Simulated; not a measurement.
Start of a relaxation of fcc Al (1 1 0) on B20 RuSi (1 1 0) (film strained to the substrate, started from cuts of the bulks and a machine-learned relaxation; slabs Si16Ru14 and Al24, which can lie off the formulas), prepared with a machine-learned potential:

```yaml
crystal:
  lattice:
    - [6.69840, 0.00000, 0.04549]
    - [0.00000, 4.73649, 0.01938]
    - [-2.04646, -1.85926, 25.59296]
  atoms:
    - { symbol: Si, position: [0.99107, 0.70669, 0.10167] }
    - { symbol: Si, position: [0.85618, 0.18136, 0.03414] }
    - { symbol: Si, position: [0.32354, 0.33731, 0.06767] }
    - { symbol: Si, position: [0.55726, 0.89926, 0.08215] }
    - { symbol: Ru, position: [0.67582, 0.42544, 0.09599] }
    - { symbol: Ru, position: [0.13959, 0.93915, 0.01419] }
    - { symbol: Si, position: [0.49454, 0.74953, 0.23022] }
    - { symbol: Si, position: [0.42909, 0.22556, 0.16888] }
    - { symbol: Si, position: [0.83553, 0.43612, 0.19016] }
    - { symbol: Si, position: [0.08418, 0.94204, 0.20490] }
    - { symbol: Ru, position: [0.17280, 0.43560, 0.22851] }
    - { symbol: Ru, position: [0.73546, 0.93551, 0.16614] }
    - { symbol: Ru, position: [0.32690, 0.70488, 0.13893] }
    - { symbol: Ru, position: [0.07308, 0.19369, 0.12202] }
    - { symbol: Si, position: [0.00680, 0.79324, 0.36011] }
    - { symbol: Si, position: [0.95126, 0.27407, 0.29355] }
    - { symbol: Si, position: [0.35533, 0.47904, 0.31801] }
    - { symbol: Si, position: [0.61492, 0.98133, 0.33198] }
    - { symbol: Ru, position: [0.70900, 0.48600, 0.36338] }
    - { symbol: Ru, position: [0.26969, 0.95663, 0.29166] }
    - { symbol: Ru, position: [0.84951, 0.77949, 0.27267] }
    - { symbol: Ru, position: [0.59889, 0.28192, 0.25491] }
    - { symbol: Si, position: [0.55931, 0.76003, 0.48324] }
    - { symbol: Si, position: [0.46228, 0.28607, 0.41652] }
    - { symbol: Si, position: [0.87802, 0.49919, 0.45037] }
    - { symbol: Si, position: [0.13915, 0.01700, 0.46299] }
    - { symbol: Ru, position: [0.24121, 0.53252, 0.48024] }
    - { symbol: Ru, position: [0.77326, 0.01011, 0.43174] }
    - { symbol: Ru, position: [0.37067, 0.79982, 0.39556] }
    - { symbol: Ru, position: [0.11181, 0.27966, 0.38085] }
    - { symbol: Al, position: [0.74570, 0.63493, 0.60733] }
    - { symbol: Al, position: [0.06429, 0.25851, 0.61287] }
    - { symbol: Al, position: [0.40604, 0.93175, 0.61674] }
    - { symbol: Al, position: [0.77709, 0.17820, 0.53106] }
    - { symbol: Al, position: [0.05813, 0.74704, 0.55395] }
    - { symbol: Al, position: [0.41094, 0.38930, 0.56069] }
    - { symbol: Al, position: [0.43664, 0.97922, 0.73529] }
    - { symbol: Al, position: [0.76774, 0.64882, 0.73671] }
    - { symbol: Al, position: [0.10863, 0.31859, 0.73514] }
    - { symbol: Al, position: [0.42465, 0.45754, 0.67352] }
    - { symbol: Al, position: [0.75808, 0.13670, 0.67489] }
    - { symbol: Al, position: [0.08328, 0.78230, 0.67339] }
    - { symbol: Al, position: [0.13352, 0.35966, 0.86168] }
    - { symbol: Al, position: [0.47482, 0.03225, 0.86175] }
    - { symbol: Al, position: [0.80668, 0.69246, 0.85783] }
    - { symbol: Al, position: [0.12312, 0.84241, 0.79575] }
    - { symbol: Al, position: [0.44994, 0.50235, 0.80110] }
    - { symbol: Al, position: [0.78705, 0.17205, 0.79694] }
    - { symbol: Al, position: [0.77789, 0.66293, 0.00450] }
    - { symbol: Al, position: [0.16267, 0.43431, 0.97668] }
    - { symbol: Al, position: [0.48988, 0.07425, 0.98500] }
    - { symbol: Al, position: [0.81980, 0.18230, 0.92785] }
    - { symbol: Al, position: [0.15706, 0.88109, 0.91590] }
    - { symbol: Al, position: [0.50606, 0.55277, 0.92144] }
```

These are PBE (plane waves to 420 eV, PAW) values and carry that method's errors. Scalar-relativistic, without spin–orbit coupling; the runs are not spin-polarised. Its k-point mesh 4×6×1, Fermi–Dirac width 0.05 eV.

Held fixed: cell quantities a, b, gamma; free forces relaxed under 0.04 eV/Å.

Q: What does it relax into, and how much energy is released?

A: The energy falls by 3.179 eV, and the end has space group P1.

```yaml
crystal:
  lattice:
    - [6.69813, -0.00002, 0.07610]
    - [0.00030, 4.73651, -0.01338]
    - [-1.92702, -2.03499, 25.24087]
  atoms:
    - { symbol: Si, position: [0.99020, 0.73100, 0.10041] }
    - { symbol: Si, position: [0.86946, 0.14649, 0.02979] }
    - { symbol: Si, position: [0.32947, 0.38281, 0.05957] }
    - { symbol: Si, position: [0.55467, 0.90839, 0.07292] }
    - { symbol: Ru, position: [0.68788, 0.43824, 0.09176] }
    - { symbol: Ru, position: [0.18637, 0.89783, 0.02791] }
    - { symbol: Si, position: [0.51573, 0.79414, 0.22906] }
    - { symbol: Si, position: [0.42358, 0.26106, 0.16546] }
    - { symbol: Si, position: [0.84028, 0.45531, 0.18508] }
    - { symbol: Si, position: [0.09878, 0.96338, 0.20615] }
    - { symbol: Ru, position: [0.22222, 0.50261, 0.23047] }
    - { symbol: Ru, position: [0.72050, 0.97524, 0.16235] }
    - { symbol: Ru, position: [0.33356, 0.72070, 0.13412] }
    - { symbol: Ru, position: [0.07814, 0.22500, 0.12787] }
    - { symbol: Si, position: [0.04851, 0.84895, 0.36118] }
    - { symbol: Si, position: [0.95615, 0.32441, 0.29559] }
    - { symbol: Si, position: [0.37485, 0.51118, 0.31944] }
    - { symbol: Si, position: [0.62766, 0.02096, 0.33865] }
    - { symbol: Ru, position: [0.75263, 0.56400, 0.36145] }
    - { symbol: Ru, position: [0.24928, 0.03146, 0.29585] }
    - { symbol: Ru, position: [0.86117, 0.77665, 0.26315] }
    - { symbol: Ru, position: [0.61015, 0.27515, 0.26102] }
    - { symbol: Si, position: [0.59481, 0.83213, 0.49429] }
    - { symbol: Si, position: [0.47979, 0.37291, 0.42783] }
    - { symbol: Si, position: [0.90812, 0.58628, 0.45108] }
    - { symbol: Si, position: [0.14467, 0.09170, 0.47304] }
    - { symbol: Ru, position: [0.26339, 0.61945, 0.49492] }
    - { symbol: Ru, position: [0.78101, 0.09118, 0.43024] }
    - { symbol: Ru, position: [0.39461, 0.83657, 0.39752] }
    - { symbol: Ru, position: [0.13767, 0.33308, 0.39271] }
    - { symbol: Al, position: [0.71805, 0.54463, 0.62161] }
    - { symbol: Al, position: [0.05953, 0.23171, 0.61774] }
    - { symbol: Al, position: [0.36278, 0.80452, 0.60264] }
    - { symbol: Al, position: [0.79608, 0.26637, 0.52789] }
    - { symbol: Al, position: [0.97945, 0.76453, 0.55539] }
    - { symbol: Al, position: [0.41291, 0.26878, 0.55587] }
    - { symbol: Al, position: [0.42056, 0.92405, 0.73507] }
    - { symbol: Al, position: [0.75340, 0.59507, 0.73760] }
    - { symbol: Al, position: [0.08568, 0.26059, 0.73535] }
    - { symbol: Al, position: [0.40156, 0.39699, 0.67719] }
    - { symbol: Al, position: [0.72815, 0.06565, 0.67368] }
    - { symbol: Al, position: [0.07348, 0.74657, 0.67369] }
    - { symbol: Al, position: [0.12338, 0.31361, 0.85965] }
    - { symbol: Al, position: [0.44829, 0.96475, 0.85697] }
    - { symbol: Al, position: [0.79049, 0.64161, 0.85747] }
    - { symbol: Al, position: [0.10518, 0.78664, 0.79569] }
    - { symbol: Al, position: [0.43448, 0.44855, 0.79698] }
    - { symbol: Al, position: [0.77112, 0.11592, 0.79618] }
    - { symbol: Al, position: [0.77954, 0.62958, 0.99778] }
    - { symbol: Al, position: [0.14161, 0.37237, 0.97220] }
    - { symbol: Al, position: [0.48997, 0.01722, 0.97252] }
    - { symbol: Al, position: [0.79863, 0.16450, 0.91455] }
    - { symbol: Al, position: [0.12770, 0.83798, 0.91986] }
    - { symbol: Al, position: [0.47856, 0.49955, 0.91689] }
```
